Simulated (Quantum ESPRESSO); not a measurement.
Worked example: dielectric-response calculation of CsCaH3 (Pm-3m, 5 atoms in the cell) in Quantum ESPRESSO.

Computed with LDA (PZ), GBRV 1.5 ultrasoft (LDA) pseudopotentials (plane waves; Quantum ESPRESSO).

```yaml
crystal:
  lattice:
    - [4.59808, 0.00000, 0.00000]
    - [0.00000, 4.59808, 0.00000]
    - [0.00000, 0.00000, 4.59808]
  atoms:
    - { symbol: Cs, position: [0.00000, 0.00000, 0.00000] }
    - { symbol: Ca, position: [0.50000, 0.50000, 0.50000] }
    - { symbol: H, position: [0.50000, 0.00000, 0.50000] }
    - { symbol: H, position: [0.00000, 0.50000, 0.50000] }
    - { symbol: H, position: [0.50000, 0.50000, 0.00000] }
```

Reference input (self-consistent single point, DFT, LDA (PZ), plane waves, GBRV 1.5 ultrasoft (LDA) pseudopotentials): ecutwfc = 40 Ry; ecutrho = 200 Ry; occupations = fixed; potentials = {Cs: cs_lda_v1.uspp.F.UPF, Ca: ca_lda_v1.uspp.F.UPF, H: h_lda_v1.4.uspp.F.UPF}; K_POINTS = automatic 3 3 3 0 0 0; nbnd = 15; conv_thr = 1e-10 Ry; mixing_beta = 0.7. This run's input differs from it in these lines:

```diff
@@ -12,4 +12,4 @@
   ntyp = 3
-  ecutwfc = 40
-  ecutrho = 200
+  ecutwfc = 24
+  ecutrho = 120
   occupations = 'fixed'
```

Step 2 (ph.x):

```fortran
phonons at the zone centre
&INPUTPH
  prefix = 'scf'
  outdir = './work'
  tr2_ph = 1.0d-14
  trans = .false.
  epsil = .true.
  zeu = .true.
/
0.0 0.0 0.0
```

Output (repeated stretches shortened):

Output of step 1:

```
     Self-consistent Calculation

     iteration #  1     ecut=    24.00 Ry     beta= 0.70

     total energy              =    -141.48468431 Ry
     estimated scf accuracy    <       0.29921445 Ry

     iteration #  2     ecut=    24.00 Ry     beta= 0.70

     total energy              =    -141.54543180 Ry
     estimated scf accuracy    <       0.00733427 Ry

     iteration #  3     ecut=    24.00 Ry     beta= 0.70

     total energy              =    -141.54674539 Ry
     estimated scf accuracy    <       0.00035226 Ry

   [... 4 blocks of this kind left out ...]

     iteration #  8     ecut=    24.00 Ry     beta= 0.70

     total energy              =    -141.54685447 Ry
     estimated scf accuracy    <          3.5E-10 Ry

     iteration #  9     ecut=    24.00 Ry     beta= 0.70
     End of self-consistent calculation

     highest occupied, lowest unoccupied level (ev):     2.7778    6.4746

!    total energy              =    -141.54685447 Ry
     estimated scf accuracy    <          9.4E-11 Ry

     convergence has been achieved in   9 iterations

     Forces acting on atoms (cartesian axes, Ry/au):

     atom    1 type  1   force =     0.00000000    0.00000000    0.00000000
   [... zero for the other atoms too ...]

     Total force =     0.000000     Total SCF correction =     0.000000

          total   stress  (Ry/bohr**3)                   (kbar)     P=      -23.40
  -0.00015904   0.00000000   0.00000000          -23.40        0.00        0.00
   0.00000000  -0.00015904   0.00000000            0.00      -23.40        0.00
   0.00000000   0.00000000  -0.00015904            0.00        0.00      -23.40

   JOB DONE.
```

Output of step 2:

```
     Reading xml data from directory:

     ./work/scf.save/

     G-vector sticks info
     --------------------
     sticks:   dense  smooth     PW     G-vecs:    dense   smooth      PW
     Sum         725     577    177                14531    10395    1743

     Reading collected, re-writing distributed wavefunctions in ./work/

     Number and degeneracy of irreps per q-point
       N         xq(1)         xq(2)         xq(3)   N irreps
       1   0.000000000   0.000000000   0.000000000       5
        3   3   3   3   3

     Calculation of q =    0.0000000   0.0000000   0.0000000

     phonons at the zone centre

     bravais-lattice index     =            0
     lattice parameter (alat)  =       8.6891  a.u.
     unit-cell volume          =     656.0354 (a.u.)^3
     number of atoms/cell      =            5
     number of atomic types    =            3
     kinetic-energy cut-off    =      24.0000  Ry
     charge density cut-off    =     120.0000  Ry
     convergence threshold     =      1.0E-14
     beta                      =       0.7000
     number of iterations used =            4
     Exchange-correlation= PZ
   [... lines left out ...]
                                                       1.500   1.500

     ./h_lda_v1.4.uspp.F.UPF
     Pseudo is Ultrasoft, Zval =  1.0
     Using radial grid of  615 points,  2 beta functions with:
     Q(r) pseudized with  8 coefficients,  rinner =    0.700

     Mode symmetry, O_h (m-3m)  point group:

     Electric field:
     Dielectric constant
     Born effective charges as d Force / d E

     Atomic displacements:
     There are    5 irreducible representations

     Representation     1      3 modes -  To be done

     Representation     2      3 modes -  To be done

     Representation     3      3 modes -  To be done

     Representation     4      3 modes -  To be done

     Representation     5      3 modes -  To be done
     Electric Fields Calculation

      iter #   1   av.it.:   7.4
      thresh= 1.000E-02 alpha_mix =  0.700 |ddv_scf|^2 =  1.061E-07

      iter #   2   av.it.:  13.3
      thresh= 3.258E-05 alpha_mix =  0.700 |ddv_scf|^2 =  1.120E-08

   [... 4 blocks of this kind left out ...]

      iter #   7   av.it.:  13.1
      thresh= 1.914E-08 alpha_mix =  0.700 |ddv_scf|^2 =  1.966E-16

     End of electric fields calculation
          Dielectric constant in cartesian axis

          (       3.587335814       0.000000000       0.000000000 )
          (       0.000000000       3.587335814       0.000000000 )
          (       0.000000000       0.000000000       3.587335814 )

          Effective charges (d Force / dE) in cartesian axis without acoustic sum rule applied (asr)

           atom    1  Cs    Mean Z*:        1.12027
      Ex  (        1.12027        0.00000        0.00000 )
      Ey  (        0.00000        1.12027        0.00000 )
      Ez  (        0.00000        0.00000        1.12027 )
           atom    2  Ca    Mean Z*:        1.92485
      Ex  (        1.92485        0.00000        0.00000 )
      Ey  (        0.00000        1.92485        0.00000 )
      Ez  (        0.00000        0.00000        1.92485 )
           atom    3  H     Mean Z*:       -0.99081
      Ex  (       -0.92316        0.00000        0.00000 )
      Ey  (        0.00000       -1.12611        0.00000 )
      Ez  (        0.00000        0.00000       -0.92316 )
           atom    4  H     Mean Z*:       -0.99081
      Ex  (       -1.12611        0.00000        0.00000 )
      Ey  (        0.00000       -0.92316        0.00000 )
      Ez  (        0.00000        0.00000       -0.92316 )
   [... lines left out ...]
      E*x (        1.91031        0.00000        0.00000 )
      E*y (        0.00000        1.91031        0.00000 )
      E*z (        0.00000        0.00000        1.91031 )
           atom    3  H     Mean Z*:       -1.00535
      E*x (       -0.93770        0.00000        0.00000 )
      E*y (        0.00000       -1.14065        0.00000 )
      E*z (        0.00000        0.00000       -0.93770 )
           atom    4  H     Mean Z*:       -1.00535
      E*x (       -1.14065        0.00000        0.00000 )
      E*y (        0.00000       -0.93770        0.00000 )
      E*z (        0.00000        0.00000       -0.93770 )
           atom    5  H     Mean Z*:       -1.00535
      E*x (       -0.93770        0.00000        0.00000 )
      E*y (        0.00000       -0.93770        0.00000 )
      E*z (        0.00000        0.00000       -1.14065 )
   JOB DONE.
```

The run converged in 9 iterations. 

Summary of the result:
* **Free energy E − TS**: -1925.8431 eV
* **Top of the valence band (on the code's own zero)**: 2.78 eV
* **Gap on the k-point mesh**: 3.70 eV
* **Pressure**: -2.34 GPa
* **ε∞ at this k-point mesh, which may be far from converged in small-gap cells (xx, yy, zz)**: 3.59, 3.59, 3.59
* **Born charges at this mesh (mean of the diagonal, e)**: Cs 1.11, Ca 1.91, H -1.01, H -1.01, H -1.01

The starting cell comes from a database of computed structures (which also holds hypothetical and non-ambient phases and stackings), without a prior relaxation at this level. Its lattice was rescaled by up to half a per cent.
